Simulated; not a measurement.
The parent structure is KMgF3 in the cubic perovskite structure (space group Pm-3m, No. 221).

```
CELL_PARAMETERS angstrom
      4.05412     0.00000     0.00000
      0.00000     4.05412     0.00000
      0.00000     0.00000     4.05412
ATOMIC_POSITIONS crystal
  K  0.00000 0.00000 0.00000
  Mg 0.50000 0.50000 0.50000
  F  0.50000 0.00000 0.50000
  F  0.00000 0.50000 0.50000
  F  0.50000 0.50000 0.00000
```

Cartesian axes are those of the cell as printed.

Calculations: PBE (PAW, without spin-orbit coupling).

Strains are applied to the cell and any free atomic positions relax.

One change was made to it. Results:

The pressure (mean of the normal stresses, compression positive) drops by 1.754 GPa, from 0.01 GPa to -1.75 GPa; the energy rises by 4.1 meV/atom; the band gap shrinks by 0.22 eV (6.96 eV → 6.74 eV); the smallest direct gap decreases by 0.22 eV (7.28 eV → 7.06 eV).

### Question
What was done to the base?
A) uniaxial strain ε_zz = +1.80 %
B) uniaxial strain ε_zz = +3.00 %
C) uniaxial strain ε_zz = +2.40 %

### Answer
B, uniaxial strain ε_zz = +3.00 %. For comparison, the band gap in the other runs: uniaxial strain ε_zz = +2.40 % gives 6.78 eV; uniaxial strain ε_zz = +1.80 % gives 6.83 eV.

No phonon test of stability was made.
